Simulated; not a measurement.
A structure of TaS2 on TaS2 (TaS2 trigonal-prismatic (1H); facing atoms over hollows or bridges) off equilibrium:

```xyz
6
Lattice="3.3128 0.0000 0.0000 -1.6564 2.8690 0.0000 0.0000 0.0000 27.5800" Properties=species:S:1:pos:R:3 pbc="T T T"
S      1.6564     0.9563     9.0000
Ta     0.0000     1.9127    10.5700
S      1.6564     0.9563    12.1400
S      0.0000     0.0000    15.4400
Ta     0.0000     1.9127    17.0100
S      0.0000     0.0000    18.5800
```

Level of theory: PBE+D3(BJ) (plane waves to 420 eV, PAW). Scalar-relativistic, without spin–orbit coupling; the runs are not spin-polarised. Its k-point mesh 15×15×1, Fermi–Dirac width 0.05 eV. A dipole correction is on.

**Question.** What forces act on the atoms (eV/Å, in the order given)?

**Answer.** 
| atom | Fx | Fy | Fz |
|---|---|---|---|
| S1 | 0.000 | 0.000 | 0.046 |
| Ta2 | 0.000 | 0.000 | 0.109 |
| S3 | 0.000 | 0.000 | -0.012 |
| S4 | 0.000 | 0.000 | 0.012 |
| Ta5 | 0.000 | 0.000 | -0.109 |
| S6 | 0.000 | 0.000 | -0.046 |
